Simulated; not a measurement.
The reference is SnS in the GeS type structure (space group Pnma, No. 62; a = 11.184 Å, b = 3.957 Å, c = 4.443 Å; layered, stacked along the Cartesian x axis).

The values are results of DFT with r2SCAN+rVV10, PAW potentials and a 500 eV plane-wave cutoff, scalar-relativistic without spin-orbit coupling, earlier PAW set, not measurements.

Base values:

```
Quantity                            Value
-----------------------------  ----------
Density                        5.09 g/cm³
Shortest interatomic distance     2.636 Å
```

Now apply this change: cell and atoms relaxed at a pressure of 2.1 GPa.

### Question
How does this affect the density?

### Answer
The density goes up by 0.294 g/cm³ (5.09 g/cm³ → 5.39 g/cm³).

### Question
Predict the new shortest interatomic distance.

### Answer
The shortest interatomic distance shrinks by 0.014 Å to 2.622 Å.

Load acts through the strain it causes; cell and atoms are relaxed under it. Stability against distortions was not tested.
